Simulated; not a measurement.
Partial pair distribution functions of a relaxed model of amorphous Si24O53V2, broadened by 0.06 Å; density 2.28 g/cm³. These are PBE, scalar-relativistic without spin-orbit coupling (plane waves to 420 eV, PAW) values and carry that method's errors. In the spin-polarised cell the level spacing at the Fermi energy can part levels of unlike spin.

A CHGNet melt-quench gave the starting glass, which DFT then relaxed. O atoms were pushed apart under 1.9 Å during the dynamics, to hinder bonds among them. The hot cell started wider than the set density and was brought back towards it in steps. It is the lowest in DFT energy of 3 quenches. It is a model cell: composition and starting density were chosen by hand, and all elements were melted together. No dispersion term was used. Its density started from a set value of 2.28 and ended at 2.28 g/cm³. Cooling (nominally 480 K/ps over its main leg) ran many orders faster than in experiment, which tends to leave more defects and strain. One small periodic cell is one sample of the glass; other quenches scatter about these values. The volume was held where the preparation left it and the shape relaxed, at a PBE pressure of 0.6 GPa. Stress components on the final sampling reach 0.6 GPa.

| r (Å) | g Si-O | g O-V | g Si-Si | g O-O |
|---|---|---|---|---|
| 1.35 | 0.00 | 0.00 | 0.00 | 0.00 |
| 1.45 | 0.29 | 0.23 | 0.00 | 0.00 |
| 1.55 | 7.44 | 2.18 | 0.00 | 0.00 |
| 1.65 | 15.83 | 5.13 | 0.00 | 0.00 |
| 1.75 | 3.02 | 12.26 | 0.00 | 0.00 |
| 1.85 | 0.06 | 3.78 | 0.00 | 0.00 |
| 1.95 | 0.00 | 0.23 | 0.00 | 0.00 |
| 2.05 | 0.00 | 0.00 | 0.00 | 0.00 |
| 2.15 | 0.00 | 0.00 | 0.00 | 0.00 |
| 2.25 | 0.00 | 0.00 | 0.00 | 0.00 |
| 2.35 | 0.00 | 0.00 | 0.00 | 0.04 |
| 2.45 | 0.00 | 0.00 | 0.00 | 0.73 |
| 2.55 | 0.00 | 0.00 | 0.00 | 3.46 |
| 2.65 | 0.00 | 0.00 | 0.03 | 5.28 |
| 2.75 | 0.04 | 0.00 | 0.58 | 3.54 |
| 2.85 | 0.07 | 0.00 | 2.40 | 1.46 |
| 2.95 | 0.11 | 0.02 | 4.34 | 0.87 |
| 3.05 | 0.21 | 0.45 | 4.21 | 0.59 |
| 3.15 | 0.50 | 1.08 | 2.86 | 0.54 |
| 3.25 | 0.78 | 0.78 | 1.51 | 0.58 |
| 3.35 | 1.06 | 0.97 | 0.15 | 0.59 |
| 3.45 | 1.41 | 0.16 | 0.00 | 0.62 |
| 3.55 | 1.23 | 0.50 | 0.00 | 0.63 |
| 3.65 | 1.26 | 1.34 | 0.00 | 0.57 |
| 3.75 | 1.15 | 1.38 | 0.01 | 0.60 |
| 3.85 | 1.28 | 0.55 | 0.21 | 0.62 |
| 3.95 | 1.44 | 0.36 | 0.42 | 0.73 |
| 4.05 | 1.77 | 1.41 | 0.45 | 0.68 |
| 4.15 | 2.29 | 2.06 | 0.56 | 0.70 |
| 4.25 | 1.82 | 2.94 | 0.78 | 0.69 |
| 4.35 | 1.04 | 1.97 | 1.56 | 0.81 |
| 4.45 | 0.79 | 1.57 | 1.18 | 0.98 |
| 4.55 | 0.78 | 1.12 | 0.73 | 0.97 |
| 4.65 | 0.68 | 0.77 | 0.93 | 1.21 |
| 4.75 | 0.49 | 0.71 | 1.61 | 1.51 |
| 4.85 | 0.64 | 0.92 | 1.28 | 1.38 |
| 4.95 | 0.68 | 0.99 | 1.47 | 1.34 |
| 5.05 | 0.62 | 0.26 | 1.57 | 1.41 |

Within 1.90 Å each Si has 4.00 O neighbours on average.
